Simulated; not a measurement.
Li2ZrO3 (C2/c, No. 15) was calculated with PBE0 (PAW).

Run with plane-wave cutoff 500 eV, 6×6×4 k mesh (along the axes of the cell as run), gaussian smearing 0.02 eV, scalar-relativistic PAW data made under PBE.

Cell (relaxed with r²SCAN):

```
CELL_PARAMETERS angstrom
      2.68495    -4.51715    -0.00459
      2.68495     4.51715    -0.00459
     -2.01440     0.00000     5.00603
ATOMIC_POSITIONS crystal
  Li 0.74136 0.25864 0.25000
  Li 0.25864 0.74136 0.75000
  Li 0.42500 0.57500 0.25000
  Li 0.57500 0.42500 0.75000
  Zr 0.09135 0.90865 0.25000
  Zr 0.90865 0.09135 0.75000
  O  0.00000 0.50000 0.00000
  O  0.50000 0.00000 0.50000
  O  0.69338 0.84473 0.98734
  O  0.30662 0.15527 0.01266
  O  0.15527 0.30662 0.51266
  O  0.84473 0.69338 0.48734
```

**Question.** Estimate the band gap that the calculation returns.

**Answer.** 
- band gap = 6.28 eV (on the SCF k mesh)

Note: cell and atoms aren't relaxed at this level (largest force component 0.21 eV/Å, pressure -1.6 GPa).

Spin–orbit coupling is not included.

The computed numbers hold no vibrational or temperature effects.
